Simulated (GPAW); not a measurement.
Troubleshooting GPAW: a failed run on ReW3 (Cmmm, 4 atoms in the cell). The aim is a self-consistent single point with DFT LDA (Perdew-Wang 92), plane waves, GPAW PAW datasets LDA (gpaw-data 1.0.1).

Cell that was meant: a = 2.7448 Å, b = 2.7448 Å, c = 8.9797 Å, α = 90.00°, β = 90.00°, γ = 109.78°.

Part of the input:

```python
calc = GPAW(mode=PW(550),
            xc='LDA',
            kpts=monkhorst_pack((8, 8, 3)) + [0, 0, 0.5 / 3],
            occupations=FermiDirac(300),
            nbands=-10,
            convergence={'forces': 0.001},
            symmetry={'symmorphic': False, 'tolerance': 0.0005},
            maxiter=40)

atoms.calc = calc
```

Log, with long lists cut:

```
     iter     time        total  log10-change:
                         energy   eigst   dens  force
iter:   1 --:--:-- -5984.013878
iter:   2 --:--:-- -5983.191853   -1.10  -1.23
iter:   3 --:--:-- -5978.294292   -0.26  -1.24
iter:   4 --:--:-- -5978.851799   -0.96  -1.76
iter:   5 --:--:-- -5980.010028   -0.68  -1.63
iter:   6 --:--:-- -5978.522214   -0.41  -1.48
iter:   7 --:--:-- -5978.568507   -2.07  -1.76
iter:   8 --:--:-- -5978.150931   -1.39  -1.77
iter:   9 --:--:-- -5978.131787   -1.30  -2.37
iter:  10 --:--:-- -5978.144110c  -2.16  -2.70
   [... lines left out ...]

Did not converge!

Here are some tips:

1) Make sure the geometry and spin-state is physically sound.
2) Use less aggressive density mixing.
3) Solve the eigenvalue problem more accurately at each scf-step.
4) Use a smoother distribution function for the occupation numbers.
5) Try adding more empty states.
6) Use enough k-points.
7) Don't let your structure optimization algorithm take too large steps.
8) Solve the Poisson equation more accurately.
9) Better initial guess for the wave functions.

See details here:

    https://gpaw.readthedocs.io/documentation/convergence.html
Traceback (most recent call last):
   [... frames left out ...]
gpaw.KohnShamConvergenceError: Did not converge!  See text output for help.
```

Diagnose the run.

The fault is an energy in the wrong unit. FermiDirac takes its width in eV, so the bare number 300 sets a smearing of 300 eV, which spreads the electrons almost evenly over all bands in the run. The number looks like a temperature in kelvin. To fix it, give a small width in eV. The run ended unconverged after 40 iterations.

An input that runs soundly differs in these lines (not the only fix; some lines may just follow from the change or write a value another way):
```diff
-            occupations=FermiDirac(300),
+            occupations=FermiDirac(0.1),
-            maxiter=40)
+            maxiter=150)
```

With that input, the run converged in 20 iterations: free energy E − TS (from the program's reference atoms) -51.0255 eV; Fermi level (on the code's own zero) 14.08 eV; pressure -16.19 GPa; largest force (vector length) 0.258 eV/Å (DFT LDA (Perdew-Wang 92), plane waves, GPAW PAW datasets LDA (gpaw-data 1.0.1)).

On the sound input: the starting cell comes from a database of computed structures (which also holds hypothetical and non-ambient phases and stackings), without a prior relaxation at this level. Spin polarisation is off. With a pressure of about -16 GPa the cell is away from its equilibrium volume at this level.
